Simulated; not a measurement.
```yaml
crystal:
  lattice:
    - [3.21714, 0.00000, 0.00000]
    - [-1.60857, 2.78612, 0.00000]
    - [0.00000, 0.00000, 40.30000]
  atoms:
    - { symbol: S, position: [0.66667, 0.33333, 0.22725] }
    - { symbol: Mo, position: [0.33333, 0.66667, 0.26531] }
    - { symbol: Se, position: [0.66667, 0.33333, 0.30762] }
    - { symbol: S, position: [0.00000, 0.00000, 0.38239] }
    - { symbol: Mo, position: [0.33333, 0.66667, 0.42033] }
    - { symbol: Se, position: [0.00000, 0.00000, 0.46266] }
    - { symbol: S, position: [0.66667, 0.33333, 0.53710] }
    - { symbol: Mo, position: [0.33333, 0.66667, 0.57503] }
    - { symbol: Se, position: [0.66667, 0.33333, 0.61737] }
    - { symbol: S, position: [0.00000, 0.00000, 0.69241] }
    - { symbol: Mo, position: [0.33333, 0.66667, 0.73034] }
    - { symbol: Se, position: [0.00000, 0.00000, 0.77277] }
```

Computed with PBE+D3(BJ) (plane waves to 420 eV, PAW). Scalar-relativistic, without spin–orbit coupling; the runs are not spin-polarised; PBE gaps are too small against experiment. Its k-point mesh 12×12×1, Fermi–Dirac width 0.01 eV. A dipole correction is on.

Name the layers and their stacking, and give its gap.

4 layers of MoSSe, started at antiparallel, shifted by (2/3,1/3) (MoSSe trigonal-prismatic (1H); facing atoms over hollows or bridges).
- step of the vacuum level across the stack (top less bottom) = -2.20 eV
- PBE gap over the mesh and listed points off it = 0.007 eV (all but closed; valence edge at Γ, conduction edge at K)
